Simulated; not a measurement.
A structure of Ge 3C slid on a shuffle plane off equilibrium:

```
CELL_PARAMETERS angstrom
      4.07294     0.00000     0.00000
     -2.03647     3.52727     0.00000
      0.00000     4.11514    19.95323
ATOMIC_POSITIONS crystal
  Ge 0.00000 0.00000 0.00000
  Ge 0.92708 0.85417 0.12500
  Ge 0.23611 0.47222 0.16667
  Ge 0.16319 0.32639 0.29167
  Ge 0.47222 0.94444 0.33333
  Ge 0.39931 0.79861 0.45833
  Ge 0.70833 0.41667 0.50000
  Ge 0.63542 0.27083 0.62500
  Ge 0.94444 0.88889 0.66667
  Ge 0.87153 0.74306 0.79167
  Ge 0.18056 0.36111 0.83333
  Ge 0.69097 0.38194 0.95833
```

These are PBE (plane waves to 420 eV, PAW) values and carry that method's errors. No spin–orbit coupling. Its k-point mesh 12×12×2, Fermi–Dirac width 0.01 eV.

Problem. What forces act on the atoms (eV/Å, in the order given)?

Solution. 
```json
[
 {"atom": "Ge1", "Fx": "0.000", "Fy": "0.011", "Fz": "0.117"},
 {"atom": "Ge2", "Fx": "0.000", "Fy": "-0.151", "Fz": "0.193"},
 {"atom": "Ge3", "Fx": "0.000", "Fy": "0.022", "Fz": "0.020"},
 {"atom": "Ge4", "Fx": "0.000", "Fy": "-0.026", "Fz": "0.010"},
 {"atom": "Ge5", "Fx": "0.000", "Fy": "0.017", "Fz": "0.006"},
 {"atom": "Ge6", "Fx": "0.000", "Fy": "-0.017", "Fz": "-0.006"},
 {"atom": "Ge7", "Fx": "0.000", "Fy": "0.026", "Fz": "-0.010"},
 {"atom": "Ge8", "Fx": "0.000", "Fy": "-0.022", "Fz": "-0.020"},
 {"atom": "Ge9", "Fx": "0.000", "Fy": "0.151", "Fz": "-0.193"},
 {"atom": "Ge10", "Fx": "0.000", "Fy": "-0.011", "Fz": "-0.117"},
 {"atom": "Ge11", "Fx": "0.000", "Fy": "0.253", "Fz": "0.360"},
 {"atom": "Ge12", "Fx": "0.000", "Fy": "-0.253", "Fz": "-0.360"}
]
```
